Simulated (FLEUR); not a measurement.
## Equation of state of AlB2-type TiB2 (space group 191): energy against volume (FLEUR, PBE)

```
TiB2
1.0
    2.97612     0.00000     0.00000
   -1.48806     2.57740     0.00000
    0.00000     0.00000     3.17257
Ti B
1 2
Direct
  0.00000   0.00000   0.00000
  0.66667   0.33333   0.50000
  0.33333   0.66667   0.50000
```

Level of theory: PBE, all-electron FLAPW (FLEUR), scalar-relativistic valence (FLEUR). Settings: Kmax = 4.56 1/bohr; GmaxXC = 18.2 1/bohr; xcFunctional = pbe; jspins = 1; l_soc = F; mode = hist; fermiSmearingEnergy = 0.00183747 Htr; mesh (inpgen div1-3) = 22 22 18; inpgen gamma flag = true; Gmax = 18.2 1/bohr; numbands = 0; maxIterBroyd = 99; imix = Anderson; alpha = 0.05; precondParam = 0; minDistance = 1e-05 me/bohr^3. The cell above is the first row's. The rows scale it uniformly. In all rows fractional positions and the k mesh are held. E is the free energy at the stated smearing, counted from the lowest row.

| V (Å^3/atom) | E (meV/atom) |
|---|---|
| 8.112 | 20.70 |
| 8.288 | 7.27 |
| 8.465 | 0.58 |
| 8.641 | 0.00 |
| 8.817 | 4.94 |
| 8.994 | 14.90 |
| 9.170 | 29.37 |
| 9.346 | 47.95 |
| 9.523 | ? |

Problem. Fit E against V with the third-order Birch-Murnaghan form, a cubic in V^(-2/3), and predict the withheld value at V = 9.523.

Solution. With u = V^(-2/3) - 0.236, the rows have u = 0.011694, 0.008174, 0.004759, 0.001478, -0.001693, -0.004777, -0.007745, -0.010620. Least squares gives E = 1.622 - 1496.06·u + 268678·u² - 109623·u³. Residuals (row less fit): 0.007, -0.015, 0.005, 0.003, 0.015, -0.012, -0.007, 0.006; standard error 0.013 (degrees of freedom: 4). Its minimum lies at u = 0.002789, so V0 = (0.238789)^(-3/2) = 8.570. There d²E/du² = 535500 and d³E/du³ = -657700, so B0 = (4/9) × 8.570^(-7/3) × 535500 × 0.160218 = 254 GPa (the last factor turns the table's units into GPa), and B0' = 4 + (2/3) × 0.238789 × (-657700)/535500 = 3.8. At the withheld row, u = -0.013421, so E = 1.622 - 1496.06 × (-0.013421) + 268678 × (-0.013421)² - 109623 × (-0.013421)³ = 70.361 meV/atom. The calculation gives 70.23 meV/atom, 0.131 meV/atom below the prediction (0.2 % of the range of E in the table). The row lies outside the fitted rows, so this is an extrapolation. From the scatter of the fitted rows alone, a prediction at this place has a standard error of 0.033 meV/atom, so the miss is 4.0 times that.

Carrying the step between the two nearest rows on in a straight line would have given 66.64, off by 3.59; series whose last step already gives the withheld value aren't shown. The scan was laid around a cell of about the measured size, scaled by a guess for this functional; axis ratios and inner coordinates come from that cell. The runs keep the symmetry of the cell, so they don't test it for distortions. Spin polarisation is off. Values depend on the basis (sphere radii, cutoffs, local orbitals), which need not be converged. The shape of the cell and the inner coordinates aren't relaxed, so V0 and B0 belong to this uniform scaling; a relaxed crystal lies no higher in energy and is usually softer. Cutoffs and mesh are single choices, not tested for convergence of this quantity. Series with a scatter that would blur these digits, or in which a gap closes, are not shown. Nor are scans whose minimum lies at an end fitted in this form.

Terms beyond the fitted order, or numerical noise in single rows, can give a miss of this size; the table doesn't tell which.
